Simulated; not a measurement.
A structure of Co-slab on WSe2 (a run towards one local minimum of the spacing) (WSe2 trigonal-prismatic (1H); layers strained to one cell; started ferromagnetic) off equilibrium:

```yaml
crystal:
  lattice:
    - [6.57095, 0.00000, 0.00000]
    - [-3.28548, 5.69061, 0.00000]
    - [0.00000, 0.00000, 30.24500]
  atoms:
    - { symbol: Se, position: [0.33333, 0.16667, 0.29757] }
    - { symbol: Se, position: [0.33333, 0.66667, 0.29757] }
    - { symbol: Se, position: [0.83333, 0.16667, 0.29757] }
    - { symbol: Se, position: [0.83333, 0.66667, 0.29757] }
    - { symbol: W, position: [0.16667, 0.33333, 0.35312] }
    - { symbol: W, position: [0.16667, 0.83333, 0.35312] }
    - { symbol: W, position: [0.66667, 0.33333, 0.35312] }
    - { symbol: W, position: [0.66667, 0.83333, 0.35312] }
    - { symbol: Se, position: [0.33333, 0.16667, 0.40866] }
    - { symbol: Se, position: [0.33333, 0.66667, 0.40866] }
    - { symbol: Se, position: [0.83333, 0.16667, 0.40866] }
    - { symbol: Se, position: [0.83333, 0.66667, 0.40866] }
    - { symbol: Co, position: [0.42857, 0.28571, 0.50455], spin: 1.7 }
    - { symbol: Co, position: [0.57143, 0.71429, 0.50455], spin: 1.7 }
    - { symbol: Co, position: [0.71428, 0.14286, 0.50455], spin: 1.7 }
    - { symbol: Co, position: [0.85714, 0.57143, 0.50455], spin: 1.7 }
    - { symbol: Co, position: [0.00000, 0.00000, 0.50455], spin: 1.7 }
    - { symbol: Co, position: [0.14286, 0.42857, 0.50455], spin: 1.7 }
    - { symbol: Co, position: [0.28571, 0.85714, 0.50455], spin: 1.7 }
    - { symbol: Co, position: [0.47619, 0.09524, 0.57051], spin: 1.7 }
    - { symbol: Co, position: [0.61905, 0.52381, 0.57051], spin: 1.7 }
    - { symbol: Co, position: [0.76191, 0.95238, 0.57051], spin: 1.7 }
    - { symbol: Co, position: [0.90476, 0.38095, 0.57051], spin: 1.7 }
    - { symbol: Co, position: [0.04762, 0.80952, 0.57051], spin: 1.7 }
    - { symbol: Co, position: [0.19048, 0.23810, 0.57051], spin: 1.7 }
    - { symbol: Co, position: [0.33333, 0.66667, 0.57051], spin: 1.7 }
    - { symbol: Co, position: [0.42857, 0.28571, 0.63647], spin: 1.7 }
    - { symbol: Co, position: [0.57143, 0.71429, 0.63647], spin: 1.7 }
    - { symbol: Co, position: [0.71428, 0.14286, 0.63647], spin: 1.7 }
    - { symbol: Co, position: [0.85714, 0.57143, 0.63647], spin: 1.7 }
    - { symbol: Co, position: [0.00000, 0.00000, 0.63647], spin: 1.7 }
    - { symbol: Co, position: [0.14286, 0.42857, 0.63647], spin: 1.7 }
    - { symbol: Co, position: [0.28571, 0.85714, 0.63647], spin: 1.7 }
    - { symbol: Co, position: [0.47619, 0.09524, 0.70243], spin: 1.7 }
    - { symbol: Co, position: [0.61905, 0.52381, 0.70243], spin: 1.7 }
    - { symbol: Co, position: [0.76191, 0.95238, 0.70243], spin: 1.7 }
    - { symbol: Co, position: [0.90476, 0.38095, 0.70243], spin: 1.7 }
    - { symbol: Co, position: [0.04762, 0.80952, 0.70243], spin: 1.7 }
    - { symbol: Co, position: [0.19048, 0.23810, 0.70243], spin: 1.7 }
    - { symbol: Co, position: [0.33333, 0.66667, 0.70243], spin: 1.7 }
```

The numbers are results of PBE+D3(BJ) (plane waves to 420 eV, PAW), not measurements. No spin–orbit coupling. Its k-point mesh 6×6×1, Fermi–Dirac width 0.05 eV. A dipole correction is on.

Task: What forces act on the atoms (eV/Å, in the order given)?

Result: 
| atom | Fx | Fy | Fz |
|---|---|---|---|
| Se1 | -0.006 | 0.000 | -0.105 |
| Se2 | 0.000 | 0.000 | -0.105 |
| Se3 | 0.003 | -0.005 | -0.105 |
| Se4 | 0.003 | 0.005 | -0.105 |
| W5 | -0.001 | 0.004 | 0.026 |
| W6 | 0.004 | -0.002 | 0.026 |
| W7 | 0.000 | 0.000 | -0.031 |
| W8 | -0.003 | -0.003 | 0.026 |
| Se9 | 0.035 | 0.122 | 0.526 |
| Se10 | 0.000 | 0.000 | 0.467 |
| Se11 | -0.123 | -0.030 | 0.526 |
| Se12 | 0.088 | -0.092 | 0.526 |
| Co13 | -0.082 | -0.134 | -0.042 |
| Co14 | -0.102 | -0.069 | 0.311 |
| Co15 | 0.157 | -0.004 | -0.042 |
| Co16 | -0.075 | 0.138 | -0.042 |
| Co17 | 0.000 | 0.000 | 0.337 |
| Co18 | -0.009 | 0.123 | 0.311 |
| Co19 | 0.111 | -0.054 | 0.311 |
| Co20 | 0.016 | 0.005 | -0.642 |
| Co21 | -0.004 | -0.017 | -0.642 |
| Co22 | 0.003 | -0.006 | -0.633 |
| Co23 | -0.013 | 0.012 | -0.642 |
| Co24 | 0.004 | 0.006 | -0.633 |
| Co25 | -0.007 | 0.000 | -0.633 |
| Co26 | 0.000 | 0.000 | -0.655 |
| Co27 | 0.004 | -0.005 | 0.558 |
| Co28 | 0.002 | 0.002 | 0.553 |
| Co29 | 0.002 | 0.005 | 0.558 |
| Co30 | -0.006 | -0.001 | 0.558 |
| Co31 | 0.000 | 0.000 | 0.534 |
| Co32 | 0.000 | -0.003 | 0.553 |
| Co33 | -0.002 | 0.001 | 0.553 |
| Co34 | -0.001 | -0.003 | -0.318 |
| Co35 | -0.002 | 0.003 | -0.318 |
| Co36 | -0.002 | 0.000 | -0.314 |
| Co37 | 0.003 | 0.000 | -0.318 |
| Co38 | 0.001 | -0.002 | -0.314 |
| Co39 | 0.001 | 0.002 | -0.314 |
| Co40 | 0.000 | 0.000 | -0.311 |
